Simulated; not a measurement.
## Gd with two functionals, uniaxial strain ε_xx = +0.91 %

Take Gd in the hcp (Mg type) structure (space group P6_3/mmc, No. 194; a = 3.655 Å, c = 5.848 Å; ferromagnetic; relaxed with 0.1 eV smearing) as the base. Axes: x lies along a and z along c of the hexagonal cell.

(Cell as relaxed with PBE.)

Levels (PAW): PBE (420 eV, no spin-orbit coupling); PBEsol (420 eV, no spin-orbit coupling).

Each level relaxes its own structure.

| base | PBE | PBEsol |
|---|---|---|
| volume per atom | 33.84 Å³ | 31.44 Å³ |
| lattice parameter a | 3.655 Å | 3.569 Å |
| band gap | zero | zero |
| largest site moment | 7.32 μB | 7.29 μB |

The change: uniaxial strain ε_xx = +0.91 %, all other strain components held at zero, atoms relaxed at fixed cell.

```csv
quantity,PBE,PBEsol
"pressure (mean of the normal stresses, compression positive)",-0.3 GPa,-0.3 GPa
energy relative to the base (free energy F),+0.5 meV/atom,+0.5 meV/atom
magnetic state,ferromagnetic,ferromagnetic
```

The two agree on the pressure, energy relative to the base and magnetic state. Neither level is exact; PBEsol is the comparison here, not a measurement.

Real Gd is also ferromagnetic at low temperature; other magnetic orders were not computed here. The state of the 4f shell was not checked for lower solutions. Stability against distortions was not tested.
